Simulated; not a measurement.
Take ZnSiP2 in the chalcopyrite structure (space group I-42d, No. 122; a = 5.353 Å, c = 10.445 Å) as the base. Axes: x, y, z lie along a, b, c of the conventional cell.

One thing is altered: uniaxial strain ε_xx = −0.75 %, all other strain components held at zero, atoms relaxed at fixed cell.

All numbers come from PBEsol/PAW, no spin-orbit coupling.

**Question.** Give the band edges at the high-symmetry points of the new zone, measured from its valence-band maximum.

**Answer.** 
```json
[
 {"point": "Γ", "valence edge (eV)": "0.00", "conduction edge (eV)": "1.17"},
 {"point": "X", "valence edge (eV)": "-1.17", "conduction edge (eV)": "1.32"},
 {"point": "F₂", "valence edge (eV)": "-0.63", "conduction edge (eV)": "1.50"},
 {"point": "Σ₀", "valence edge (eV)": "-0.63", "conduction edge (eV)": "1.50"},
 {"point": "Y₀", "valence edge (eV)": "-0.65", "conduction edge (eV)": "1.54"},
 {"point": "U₀", "valence edge (eV)": "-0.65", "conduction edge (eV)": "1.54"},
 {"point": "R", "valence edge (eV)": "-0.83", "conduction edge (eV)": "2.68"},
 {"point": "W", "valence edge (eV)": "-0.92", "conduction edge (eV)": "2.68"},
 {"point": "S", "valence edge (eV)": "-0.86", "conduction edge (eV)": "2.68"},
 {"point": "T", "valence edge (eV)": "-0.57", "conduction edge (eV)": "1.95"}
]
```

The gap is 1.17 eV, direct at Γ.

No phonon test of stability was made. Labels are those of the standard path for the cell's own space group.
